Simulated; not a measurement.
Co on monolayer 1H WS2, one in a 3x3 cell, energies for each (79.2 Å²). Energies are against an atom of hcp Co, ferromagnetic, without zero-point or thermal terms; each row is named by its start.

All values below come from PBE (plane waves to 420 eV, PAW).

Slab: 28 atoms; k 2x2x1, smearing 0.01 eV, dipole-corrected; 1 atoms held, the rest relaxed; each run with such symmetry as its start has; spin-polarised, no spin-orbit, no U, no dispersion correction.

A negative adsorption energy means that the adsorbate is more stable on the surface than in its reference. Heights count from the host atoms within 0.3 Å of the top one. Moments of ungapped slabs depend on the mesh.

| starting site | E_ads (eV) | height (Å) | nearest host atom (Å) | bonded to | change of the vacuum step (eV) | lateral drift (Å) | moment (μB) |
|---|---|---|---|---|---|---|---|
| top S | 4.22 | 2.19 | S 2.20 | S | -0.16 | 0.0 | 3.0 |
| over W at depth 1.6 Å | 2.64 | 0.96 | S 2.10 | 3 S + W | -0.48 | 0.0 | 1.0 |
| hollow S-S-S | 3.88 | 1.53 | S 2.34 | 3 S | -0.51 | 0.0 | 2.5 |
| bridge S-S (span 3.2 Å) | 2.64 | 0.96 | S 2.10 | 3 S + W | -0.48 | 0.9 | 1.0 |
